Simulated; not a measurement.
## Cr2GeC under a change: isotropic strain +1.28 %

Consider Cr2GeC (space group P6_3/mmc, No. 194; a = 2.8986 Å, c = 11.8915 Å; non-magnetic; a cell from a computed database, its experimental status unchecked).

Modification: an isotropic linear strain of +1.28 %, atoms relaxed at fixed cell.

Level of theory: PBEsol (PAW, no SOC). Settings: 18×18×4 k-points, 0.05 eV Fermi–Dirac smearing.

The volume per atom rises by 0.42 Å³, from 10.82 Å³ to 11.24 Å³ and the shortest interatomic distance grows by 0.017 Å to 1.976 Å. The energy increases by 10 meV/atom and the band gap stays zero.

Final structure:

```
CELL_PARAMETERS angstrom
      2.93570     0.00000     0.00000
     -1.46785     2.54239     0.00000
      0.00000     0.00000    12.04373
ATOMIC_POSITIONS crystal
  Cr 0.66667 0.33333 0.58427
  Cr 0.33333 0.66667 0.41573
  Cr 0.33333 0.66667 0.08427
  Cr 0.66667 0.33333 0.91573
  Ge 0.66667 0.33333 0.25000
  Ge 0.33333 0.66667 0.75000
  C  0.00000 0.00000 0.50000
  C  0.00000 0.00000 0.00000
```

No phonon test of stability was made. Seeded moments were not kept for the base. The final runs are not spin-polarised. Cr2GeC has a high density of states at the Fermi level and may be magnetic at this level.
